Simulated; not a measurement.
# CdSiP2, element substitutions

Base system: CdSiP₂ in the chalcopyrite structure (space group I-42d, No. 122; a = 5.6441 Å, c = 10.5000 Å).

Each row replaces one element on all its sites; cell and atoms are relaxed.

Calculations: PBEsol, PAW, 420 eV (no spin-orbit coupling).

For the base:

```
Quantity           Result
---------------  --------
Volume per atom  20.91 Å³
```

Task: The aim is a volume per atom between 31.49 Å³ and 34.57 Å³. Which of these changes reaches it?
A. P → Al
B. Cd → Zn
C. P → Bi

Result: C, P → Bi. It gives 33.01 Å³; Cd → Zn gives 18.71 Å³; P → Al gives 19.37 Å³. Changes not listed may reach it too

Whether these cells are dynamically stable was not tested. As relaxed here, CdBi2Si and Al2CdSi are hypothetical phases, not in the database extracts checked. All final runs are without spin polarisation. Al2CdSi changed shape or symmetry markedly on relaxing and may have left the parent's structure type.
